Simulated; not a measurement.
Calculation: PBE (plane waves to 420 eV, PAW).

Electrostatic potential energy of an electron, averaged over planes parallel to the surface, in eV from the Fermi level, for a constructed model of the (111) surface of germanium, full As adlayer on top sites (bottom of the slab: 1 H on 1 bottom site):

(z (Å), V (eV)): (3.73, 4.42); (4.02, 4.42); (4.31, 4.42); (4.59, 4.42); (4.88, 4.42); (5.17, 4.42); (5.45, 4.42); (5.74, 4.42); (6.03, 4.42); (6.31, 4.41); (6.60, 4.39); (6.89, 4.34); (7.18, 4.24); (7.46, 3.99); (7.75, 3.32); (8.04, 2.17); (8.32, 2.38); (8.61, 2.07); (8.90, -0.24); (9.19, -3.31); (9.47, -5.91); (9.76, -8.08); (10.05, -8.95); (10.33, -8.11); (10.62, -5.94); (10.91, -3.39); (11.19, -0.45); (11.48, 1.75); (11.77, 2.16); (12.06, 1.00); (12.34, -1.80); (12.63, -4.64); (12.92, -7.04); (13.20, -8.79); (13.49, -8.86); (13.78, -7.24); (14.06, -4.86); (14.35, -2.05); (14.64, 0.84); (14.93, 2.20); (15.21, 1.98); (15.50, 0.02); (15.79, -2.94); (16.07, -5.57); (16.36, -7.81); (16.65, -8.91); (16.94, -8.28); (17.22, -6.19); (17.51, -3.67); (17.80, -0.71); (18.08, 1.73); (18.37, 2.39); (18.66, 1.57); (18.94, -0.97); (19.23, -3.80); (19.52, -6.05); (19.81, -7.82); (20.09, -8.41); (20.38, -7.42); (20.67, -5.46); (20.95, -2.90); (21.24, 0.16); (21.53, 2.39); (21.81, 2.66); (22.10, 1.01); (22.39, -0.32); (22.68, 0.04); (22.96, 0.33); (23.25, -0.01); (23.54, 0.65); (23.82, 2.84); (24.11, 4.16); (24.40, 4.71); (24.69, 4.96); (24.97, 5.06); (25.26, 5.11); (25.55, 5.13); (25.83, 5.14); (26.12, 5.14); (26.41, 5.14); (26.69, 5.14); (26.98, 5.14); (27.27, 5.14)

Model: 10-atom slab, 14.9 Å thick at the start with caps and adatoms, 8x8x1 mesh, Fermi-Dirac 0.025 eV, dipole correction, 2 atoms held, the rest relaxed; held to the start's symmetry, so lower structures may exist; no spin (in PBE a spin-polarised start ends no clearly lower), no spin-orbit, no U. The slab shows no gap on its mesh. It is one candidate, not shown to be the stable structure of the face.

**Question.** The surface cell has an area of 14.37 Å². What dipole along the normal does the step between the two vacuum levels imply?

**Answer.** the top vacuum level lies 0.72 eV above the bottom one; p = −ε₀ A ΔV (ε₀ = 0.005526 e/(V·Å)) gives -0.06 e·Å a cell.
